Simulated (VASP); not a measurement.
## Li: transverse stress against strain

Li (bcc, Im-3m, 20.145 Å³/atom and stress up to 0.04 GPa in the relaxed cell, cube axes along x, y and z) under an equal strain ε along x and y, with z held. PBE in VASP (plane waves, PAW), 600 eV, 18×18×18 Γ-centred mesh, Methfessel-Paxton smearing 0.10 eV. Against the start cell, which lies near the measured one, the relaxed cell differs by -5.2 % in volume; the values below rest on it. Stress is positive for a compressed cell.

Here s stands for strain and y for stress zz.

| strain (%) | stress zz (GPa) |
|---|---|
| -1.50 | 0.41 |
| -1.00 | 0.25 |
| -0.50 | 0.10 |
| 0.00 | -0.04 |
| 0.50 | -0.18 |
| 1.00 | -0.31 |
| 1.50 | -0.44 |
| 3.00 | ? |

Taking a straight line for y over the 7 complete rows: Means: s 0, y -0.030. About the means, the sum of products is -1.9750 and the sum of squares of s is 7.0000; the slope is their ratio. Least squares gives y = -0.030 - 0.2821·s. Residuals (row less fit): 0.017, -0.002, -0.011, -0.010, -0.009, 0.002, 0.013; standard error 0.012 (degrees of freedom: 5). The slope gives the elastic constant 2C12 = about 28 GPa.

Question: Estimate the missing y (s = 3.00); what did the run itself give?

Answer: y = -0.030 - 0.2821 × 3.0 = -0.876 GPa. The calculation gives -0.78 GPa, 0.096 GPa above the prediction (8.1 % of the range of y in the table once this row is filled in). The row lies outside the fitted rows, so this is an extrapolation. From the scatter of the fitted rows alone, a prediction at this place has a standard error of 0.019 GPa, so the miss is 5.1 times that.

A polynomial of degree 2 through the 12 other runs of the series gives -0.78 there, so most of the miss is curvature that the fit leaves out. In a metal these values are sensitive to mesh and smearing; energies are taken to zero smearing, stresses follow the free energy. Rows are the converged runs of the series near zero and its far end, less any whose ions stayed unrelaxed beside relaxed ones; series whose fitted rows scatter by over a few per cent of the range, as at a crossing or softening among them, aren't shown in this form. Most that stay on the fit to the last digits aren't either.
